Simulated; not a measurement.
**NaCl, carrier doping**

Base system: NaCl in the rock salt structure (space group Fm-3m, No. 225; a = 5.6020 Å).

Carriers are added at fixed cell with a uniform background; the Fermi–Dirac width is that of 300 K.

The values are results of PBEsol, no SOC, not measurements.

Notes on the quantities. Fermi level from band edge: Fermi level relative to the doped band's edge (positive inside the band; to 0.05 eV).

```tsv
variant	Fermi level from band edge	gap between the host's bands
undoped	–	5.01 eV
electrons 1.0×10^21 cm⁻³	+0.80 eV	4.96 eV
electrons 3.0×10^21 cm⁻³	+1.40 eV	4.87 eV
electrons 7.0×10^21 cm⁻³	+2.05 eV	4.72 eV
holes 1.0×10^21 cm⁻³	?	?
holes 3.0×10^21 cm⁻³	+0.10 eV	5.23 eV
holes 7.0×10^21 cm⁻³	+0.15 eV	5.53 eV
```

**Question.** Fill in the withheld entries from the trend.

**Answer.** 
- holes 1.0×10^21 cm⁻³, Fermi level from band edge: +0.05 eV
- holes 1.0×10^21 cm⁻³, gap between the host's bands: 5.08 eV

Charged cell with a jellium background: band edges are those of the host's band count, energies are not comparable with the neutral cell, and many-body gap narrowing is missing. Gaps are Kohn–Sham eigenvalue differences; semilocal functionals usually give less than the measured gap. Whether these cells are dynamically stable was not tested.
